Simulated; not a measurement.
Output of an unnamed-code run (abridged):

```
WARN dft: RAYON_NUM_THREADS=1 ignored (pool sized by the plan → 1); use --threads N
Pseudopotentials: kind: paw
Pseudopotential: Tl, paw, valence charge 13
Pseudopotential: I, paw, valence charge 17
Crystal: 2 atoms, lattice volume = 77.276 Å³
Basis set: ecut = 420 eV, 1503 PW (Γ)
Bands: 19, of which v1, the nominal top of the filled ones, is band 15 counted from 1 (14 counted from 0)
Symmetry: 48 space group operations
Space group: Pm-3m (ITA 221), of the structure as read, at distance tolerance 4.3e-5 Å
k-points: 20 of 216
PAW frozen core: Tl, regenerated for the run's functional, and the local potential with it
PAW frozen core: I, regenerated for the run's functional, and the local potential with it
Initial density: superposition of atomic densities (neutral atoms: chi_scale 0, normalization atom), corrected by the library's trained network
Initial wavefunctions: pseudopotential atomic-orbital guess
Eigensolver: davidson
Functional: x = slater, c = lda
SCF iter   1: F=—  HF=-18503.420665 eV  |F-HF|=—  |Δ(HF+E_count)|=         —  Δρ=4.02e-3  dr2=1.11e-2  ethr=1.77e-3  ⟨swp⟩=5.0  Hψ=1634  notcnv=0  defer=35
all-band conjugate gradients solve this SCF's bands
preconditioner: auto → Resta (q_TF=auto, 2.330 Å⁻¹)
SCF iter   2: F=—  HF=-18503.415986 eV  |F-HF|=—  |Δ(HF+E_count)|=   4.68e-3  Δρ=2.04e-3  dr2=2.60e-3  ethr=3.69e-5  ⟨swp⟩=2.2  Hψ=756  notcnv=0  defer=36
SCF iter   3: F=—  HF=-18503.415348 eV  |F-HF|=—  |Δ(HF+E_count)|=   6.38e-4  Δρ=3.73e-4  dr2=1.07e-4  ethr=8.67e-6  ⟨swp⟩=2.8  Hψ=682  notcnv=0  defer=35
SCF iter   4: F=—  HF=-18503.415314 eV  |F-HF|=—  |Δ(HF+E_count)|=   3.41e-5  Δρ=1.13e-4  dr2=1.70e-5  ethr=3.57e-7  ⟨swp⟩=2.0  Hψ=680  notcnv=0  defer=35
SCF iter   5: F=—  HF=-18503.415313 eV  |F-HF|=—  |Δ(HF+E_count)|=   6.05e-7  Δρ=2.52e-5  dr2=4.26e-7  ethr=5.65e-8  ⟨swp⟩=2.6  Hψ=605  notcnv=0  defer=33
SCF iter   6: F=-18503.415313 eV  HF=-18503.415313 eV  |F-HF|=4.38e-9  |Δ(HF+E_count)|=   1.36e-7  Δρ=6.54e-6  dr2=3.04e-8  ethr=3.33e-10  ⟨swp⟩=9.2  Hψ=2217  notcnv=0
SCF 1 converged in 6 iterations: F = -18503.415313 eV  dr2 = 3.04e-8
SCF converged after 6 iterations
Free energy (F): -18503.415313 eV
Harris-Foulkes:  -18503.415313 eV  (|F-HF|=4.38e-9)
Internal energy: -18503.415313 eV  (E = F + TS)
E sigma→0 (E₀):  -18503.415313 eV
Fermi energy:    5.344781 eV
--- Per-component energies (eV) ---
  E_band       = -415.549753
  E_kinetic    = 519.901265
  E_local      = -2956.021205  (includes V_loc(G=0)·N_el)
  E_nonlocal   = 236.041819
  E_hartree    = 1373.122287
  E_xc         = -355.546340
  E_vxc        = -270.624355  (∫ρ·V_xc dr)
  E_paw        = -14525.840534  (= ΣΔE_a)
  E_vpaw       = -691.084593  (= ΣTr[D̂ρ^β])
  E_aug_tail   = 0.000101  (compensation charges beyond the density's cutoff)
  E_ewald      = -2795.712360
  E_core_change = 0.639654  (= ΣΔE_core)
  E_smearing   = -0.000000  (= −TS)
  E_closure    = -0.000000  (closes the sum)
  Σ components = -18503.415313   (vs F -18503.415313, Δ=0.00e0)
--- Forces (eV/Å), atoms counted from 1 ---
  atom   1  Tl    -0.00000000     0.00000000    -0.00000000
  atom   2  I     -0.00000000    -0.00000000     0.00000000
  max |Σ_I F_I| component: 7.23e-30 eV/Å
--- Stress (GPa, compression-positive) ---
       -2.763124       0.000000       0.000000
        0.000000      -2.763124       0.000000
        0.000000       0.000000      -2.763124
  P = ⅓ Tr σ = -2.7631 GPa (-27.631 kbar)
  The stress holds the Pulay correction. Without it, at fixed plane waves, as pw.x and ABINIT print it: P = -2.7902 GPa
--- Band table (eV; the first three rows and the last of 20) ---
  k-point 0: bands = ["-38.1954", "-38.1954", "-38.1954", "-38.1951", "-38.1951", "-6.3123", "-4.8700", "-4.8700", "-4.7757", "-4.7757", "-4.7757", "0.7352", "4.4630", "4.4630", "4.4630", "11.1212", "11.1212", "11.5047", "11.5047"]
  k-point 1: bands = ["-38.1955", "-38.1955", "-38.1954", "-38.1951", "-38.1949", "-6.2408", "-4.8687", "-4.8506", "-4.7843", "-4.7843", "-4.7750", "0.5163", "4.4929", "4.5888", "4.5888", "9.8609", "11.1002", "11.1002", "11.2843"]
  k-point 2: bands = ["-38.1955", "-38.1955", "-38.1954", "-38.1951", "-38.1947", "-6.0866", "-4.8660", "-4.8127", "-4.8013", "-4.8013", "-4.7736", "0.0613", "4.8087", "4.8726", "4.8726", "8.0459", "10.3114", "10.3114", "11.7297"]
  k-point 19: bands = ["-38.1956", "-38.1956", "-38.1956", "-38.1943", "-38.1943", "-5.6197", "-4.8502", "-4.8502", "-4.8502", "-4.7387", "-4.7387", "1.7553", "3.7190", "3.7190", "3.7190", "6.9516", "6.9516", "6.9516", "17.5789"]
```

The structure:

```xyz
2
Lattice="4.2594 0.0000 0.0000 0.0000 4.2594 0.0000 0.0000 0.0000 4.2594" Properties=species:S:1:pos:R:3 pbc="T T T"
Tl     0.0000     0.0000     0.0000
I      2.1297     2.1297     2.1297
```

**Question.** Reconstruct the input of this run.

**Answer.** Other spellings and defaults could give the same log, and not every line can be read from it. The input that was run (DFT, LDA (PW92), plane waves, default PAW files made with PBE):

Unnamed-code input:
```yaml
crystal:
  lattice:
    - [4.25940100, 0.00000000, 0.00000000]
    - [0.00000000, 4.25940100, 0.00000000]
    - [0.00000000, 0.00000000, 4.25940100]
  atoms:
    - { symbol: Tl, position: [0.00000000, 0.00000000, 0.00000000] }
    - { symbol: I, position: [0.50000000, 0.50000000, 0.50000000] }
basis:
  ecutwfc: 420.0 eV
kpoints:
  mp_grid: { grid: [6, 6, 6] }
hamiltonian:
  xc: lda
  pseudopotentials: { kind: paw }
scf:
  occupations: { method: fixed }
output:
  forces: true
  eigenvalues: true
  stress: true
```

The starting cell comes from a database of computed structures (which also holds hypothetical and non-ambient phases and stackings), without a prior relaxation at this level. Its lattice was rescaled by up to half a per cent. Spin-orbit coupling is off. The unnamed code's pressure includes its estimate of the finite-basis (Pulay) stress.

The unnamed code is a program for electronic structure.
